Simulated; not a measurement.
Start from C in the diamond structure (space group Fd-3m, No. 227; a = 3.554 Å).

Now apply this change: Si takes the place of C on all its sites, then cell and atoms are relaxed.

Levels (PAW): PBEsol (420 eV, no spin-orbit coupling); r2SCAN (500 eV, spin-orbit coupling left out); HSE06 (420 eV, without spin-orbit coupling).

At the geometry relaxed with PBEsol, these levels gave the following band gaps, in shuffled order: (a) 1.13 eV, (b) 0.47 eV, (c) 0.76 eV.

Match each gap to its level.

(a) HSE06; (b) PBEsol; (c) r2SCAN.

Single points use the geometry relaxed with PBEsol. The hybrid gap comes from the SCF mesh plus the semilocal run's edge points and a few special points and is an upper bound. No phonon test of stability was made.
